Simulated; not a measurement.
```
BaZrO3
1.0
    4.22716     0.00000     0.00000
    0.00000     4.22716     0.00000
    0.00000     0.00000     4.27789
Ba Zr O
1 1 3
Direct
  0.00000   0.00000   0.00000
  0.50000   0.50000   0.50000
  0.50000   0.00000   0.50000
  0.00000   0.50000   0.50000
  0.50000   0.50000   0.00000
```

No spin polarisation.

Level of theory: DFT with PBE, PAW potentials and a 420 eV plane-wave cutoff, spin-orbit coupling left out. Γ-centred 8×8×8 mesh, Fermi–Dirac width 0.05 eV.

### Question
What is the computed gap character?

### Answer
Indirect, A → Γ.

### Question
What is the computed pressure (mean of the normal stresses, compression positive)?

### Answer
-1.70 GPa.

### Question
Predict the smallest direct gap.

### Answer
3.37 eV.

### Question
What band gap does the calculation give?

### Answer
3.12 eV.

The cells carry an imposed strain or load. No phonon test of stability was made. The cell was made from BaZrO3 in the cubic perovskite structure (space group Pm-3m, No. 221) by this change: uniaxial strain ε_zz = +1.20 %.
